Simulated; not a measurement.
Defect migration in zinc-blende InP: Si-vacancy pair (Si on one host In site, one In site vacant), charge state -2. Level of theory: PBE, PAW (plane waves to 420 eV).

Cell of 64 host sites held at the relaxed PBE lattice; one k-point at (0.250, 0.250, 0.250); Fermi-Dirac width 0.05 eV, spin-restricted; finite-size errors left in. Energies are static. PBE gaps are too small, and in this host the defect's levels may merge with the bands. The charge state is imposed; whether it is stable for some Fermi level was not computed. Forms of the defect that were not tried may lie lower.

Barriers: single points on a 2×2×2 k-point mesh shifted by half a step at the bands' geometries (they differ from the bands' own by up to 0.10 eV, and are uncertain by about as much).

The step: one In atom jumps into the vacancy from a nearby In site (Si-vacancy distance between ideal sites 4.21 → 7.30 Å). Atoms about the jump, Cartesian Å from the middle of the jump, before and after:

```tsv
atom	x0	y0	z0	x1	y1	z1
In1	-1.44	0.02	1.44	1.44	-0.02	-1.44
P2	0.12	1.27	-0.13	-0.19	1.20	0.11
P3	2.78	-1.40	-0.15	2.94	-1.56	0.03
P4	-0.01	-1.56	2.96	-0.20	-1.43	2.82
P5	-2.92	-1.56	-0.02	-2.74	-1.35	0.21
P6	0.33	-1.61	-3.02	0.13	-1.71	-3.08
In7	1.57	-2.97	1.43	1.40	-2.98	1.59
In8	-1.35	-3.01	-1.58	-1.55	-2.99	-1.40
In9	1.39	2.84	1.43	1.37	2.80	1.40
Si10	1.43	-3.03	-4.43	1.47	-3.05	-4.43
```

**Question.** Predict the transition state.

**Answer.** 
```tsv
atom	x	y	z
In1	0.28	-0.54	0.10
P2	-0.51	1.78	0.51
P3	2.78	-1.58	0.11
P4	0.07	-1.57	2.77
P5	-2.67	-1.44	0.02
P6	0.17	-1.67	-3.02
In7	1.61	-3.28	1.66
In8	-1.52	-3.12	-1.60
In9	1.51	3.00	1.46
Si10	1.42	-2.99	-4.43
```
It lies 1.87 eV above the start and 1.60 eV above the end. The saddle point's order was not checked.
